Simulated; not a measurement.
# Nearest metal–metal distance (Å) in related cells

A. ZnS (zinc blende, F-43m)
B. GaS (P6₃/mmc)

Computed with an electronic-structure code (plane waves, PAW), its PAW set soft_1. Each column's cells are at rest at that level. Cells are local rest points, mostly with their start's symmetry. Mean over the atoms of the rarer kind, with the range where they differ.

```csv
cell,PBE+D3(BJ)
A,3.801
B,2.448
```

With PBE+D3(BJ) the value of A exceeds that of B by 1.353 Å.

The program is a quantum-chemistry and plane-wave code.
